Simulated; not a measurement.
Consider the strain energy of C, cell A over cell B. The value is E(A) − E(B), in meV per atom.

A: C (R-3m), 24 atoms in the cell, strained: lattice held at the given values, k-point mesh 7×7×5 on the run's own vectors.
```xyz
24
Lattice="5.0105 0.0000 0.0000 -2.5052 4.3392 0.0000 0.0000 0.0000 6.7841" Properties=species:S:1:pos:R:3 pbc="T T T"
C      3.7579     0.7232     2.2483
C      0.0000     0.0000     1.7091
C      2.5052     2.8928     2.2483
C      1.2526     0.7232     3.9705
C      0.0000     0.0000    -0.0131
C      3.7579     0.7232     3.9705
C      1.2526     0.7232     2.2483
C      2.5052     2.8928     3.9705
C     -1.2526     3.6160     4.5097
C      0.0000     2.8928     3.9705
C      0.0000     1.4464     4.5097
C      1.2526     3.6160     6.2319
C      0.0000     2.8928     2.2483
C     -1.2526     3.6160     6.2319
C      1.2526     3.6160     4.5097
C      0.0000     1.4464     6.2319
C      1.2526     2.1696    -0.0131
C      2.5052     1.4464     6.2319
C      2.5052     0.0000    -0.0131
C     -1.2526     2.1696     1.7091
C      2.5052     1.4464     4.5097
C      1.2526     2.1696     1.7091
C     -1.2526     2.1696    -0.0131
C      2.5052     0.0000     1.7091
```

B: C (diamond, Fd-3m), 8 atoms in the cell, strained: lattice held at the given values, k-point mesh 8×8×8 on the run's own vectors.
```xyz
8
Lattice="3.5608 0.0000 0.0000 0.0000 3.5608 0.0000 0.0000 0.0000 3.5608" Properties=species:S:1:pos:R:3 pbc="T T T"
C      1.7804     0.0000     1.7804
C      0.8902     0.8902     0.8902
C      1.7804     1.7804     0.0000
C      0.8902     2.6706     2.6706
C      0.0000     0.0000     0.0000
C      2.6706     0.8902     2.6706
C      0.0000     1.7804     1.7804
C      2.6706     2.6706     0.8902
```

Plane-wave PAW calculations with the program, its PAW set soft_1, cutoff 420 eV, 500 eV for r2SCAN. The structures are at rest with PBE, within the held lattices; other levels are single points on them. HSE06 runs on coarser k-point meshes, mended by the PBE difference between the two meshes. Neutral cells; Fermi-Dirac smearing of at most 0.05 eV in the solids, energies taken to zero width. The lattices are those relaxed with PBE or held as stated, so at other levels the solids can be strained, which adds to the spread. Larger cells are relaxed from a start prepared with the learned potential CHGNet till forces fall under 0.03 eV/Å, which some starts already meet. A dispersion term (D3(BJ), or D4 for r2SCAN) was computed beside these levels and is taken off wherever the name lacks it. Space groups of crystals are read within 0.01 Å. Nuclei at rest; no vibrational terms. The structures are the rest points that the relaxations reached, not proven lowest. No phonons were computed, so the higher form may be unstable once its symmetry is let go.

### Question
Estimate the value that PBE returns for this input.

### Answer
153 meV/atom for A less B, so C (diamond, Fd-3m) (B) lies lower.

### Question
List the value at the remaining levels and say how far they part.

### Answer
| Functional | value (meV/atom) | less PBE |
|---|---|---|
| r2SCAN | 168 | 15 |
| HSE06 | 189 | 36 |

The levels shown span 36 meV/atom, from PBE (153) to HSE06 (189).
